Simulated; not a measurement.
The structure below was relaxed with PBE, no spin-orbit coupling.

```yaml
crystal:
  lattice:
    - [-2.55336, 2.55336, 5.10674]
    - [2.55336, -2.55336, 5.10674]
    - [2.55336, 2.55336, -5.10674]
  atoms:
    - { symbol: Hf, position: [0.75000, 0.25000, 0.50000] }
    - { symbol: Zr, position: [0.25000, 0.75000, 0.50000] }
    - { symbol: Hf, position: [0.00000, 0.00000, 0.00000] }
    - { symbol: Zr, position: [0.50000, 0.50000, 0.00000] }
    - { symbol: O, position: [0.62622, 0.12500, 0.00122] }
    - { symbol: O, position: [0.12378, 0.62500, 0.99878] }
    - { symbol: O, position: [0.87500, 0.87622, 0.50122] }
    - { symbol: O, position: [0.37500, 0.37378, 0.49878] }
    - { symbol: O, position: [0.37500, 0.87622, 0.00122] }
    - { symbol: O, position: [0.87500, 0.37378, 0.99878] }
    - { symbol: O, position: [0.62622, 0.62500, 0.50122] }
    - { symbol: O, position: [0.12378, 0.12500, 0.49878] }
```

Question: Find the space group and the Wyckoff positions.

Answer: Space group I4₁/amd, origin choice 1 (No. 141); a = 5.1067 Å, b = 5.1067 Å, c = 10.2135 Å, α = 90.00°, β = 90.00°, γ = 90.00°

| atom | site | symmetry | x | y | z |
|---|---|---|---|---|---|
| Hf | 4a | -4m2 | 0.0000 | 0.0000 | 0.0000 |
| Zr | 4b | -4m2 | 0.0000 | 0.0000 | 0.5000 |
| O | 16f | .2. | 0.2488 | 0.2500 | 0.1250 |

Question: Describe the coordination.

Answer: The crystal has 24 atoms in its conventional cell. Lattice parameters: a = 5.1067 Å, b = 5.1067 Å, c = 10.2135 Å, α = 90.00°, β = 90.00°, γ = 90.00°. Hf is surrounded by 8 O at 2.208 Å (cubic). Zr is coordinated by 8 O at 2.215 Å (cubic). O has 2 Hf at 2.208 Å and 2 Zr at 2.215 Å (tetrahedral). (Neighbours: up to the widest gap in distance over summed covalent radii, below 1.35, at either atom; cation-cation and far metal-metal contacts left out.)

These are small ordered cells, not random alloys; other orderings at the same x differ. With Hf present, leaving out spin-orbit coupling can change the band edges. Whether these cells are dynamically stable was not tested. The cell was made from HfO2 by this change: x(Zr) = 0.5, 12 atoms, I4_1/amd.
